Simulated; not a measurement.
Starting structure for a constructed model of the (100) surface of fcc Cu, c(2x2) layer of Te, one a cell, on the site that continues the host's stacking (bottom of the slab: a bare face, its two planes held).

```yaml
crystal:
  lattice:
    - [2.56680, 2.56680, 0.00000]
    - [-2.56680, 2.56680, 0.00000]
    - [0.00000, 0.00000, 27.50000]
  atoms:
    - { symbol: Cu, position: [0.50000, 0.00000, 0.29576] }
    - { symbol: Cu, position: [0.00000, 0.50000, 0.29576] }
    - { symbol: Cu, position: [0.00000, 0.00000, 0.36176] }
    - { symbol: Cu, position: [0.50000, 0.50000, 0.36176] }
    - { symbol: Cu, position: [0.50000, 0.00000, 0.42776] }
    - { symbol: Cu, position: [0.00000, 0.50000, 0.42776] }
    - { symbol: Cu, position: [0.00000, 0.00000, 0.49376] }
    - { symbol: Cu, position: [0.50000, 0.50000, 0.49376] }
    - { symbol: Cu, position: [0.50000, 0.00000, 0.55976] }
    - { symbol: Cu, position: [0.00000, 0.50000, 0.55976] }
    - { symbol: Cu, position: [0.00000, 0.00000, 0.62576] }
    - { symbol: Cu, position: [0.50000, 0.50000, 0.62576] }
    - { symbol: Te, position: [0.50000, 0.00000, 0.70424] }
```

All values below come from PBE (plane waves to 420 eV, PAW).

Set-up: 13 atoms, 11.2 Å thick at the start; mesh 10x10x1; 0.1 eV smearing; dipole correction on; 4 atoms held, the rest relaxed; start symmetry kept, larger cells not searched; no spin, no spin-orbit, no U. Held atoms (counted from 1): 1, 2, 3, 4.

### Question
Which atoms move most when this structure relaxes, how far, and what energy is gained?

### Answer
the energy falls by 0.15 eV. It is one candidate, not shown to be the stable structure of the face. Moves over a fifth of the largest (Å, atoms counted from 1):

```json
[
 {"atom": "Te13", "Δx": "0.00", "Δy": "0.00", "Δz": "-0.22"}
]
```

Path of the relaxation:

```tsv
step	E − E_final (eV)	largest force component (eV/Å)
1	0.149	1.020
2	0.006	0.217
3	0.001	0.094
4	0.000	0.029
5	0.000	0.006
```
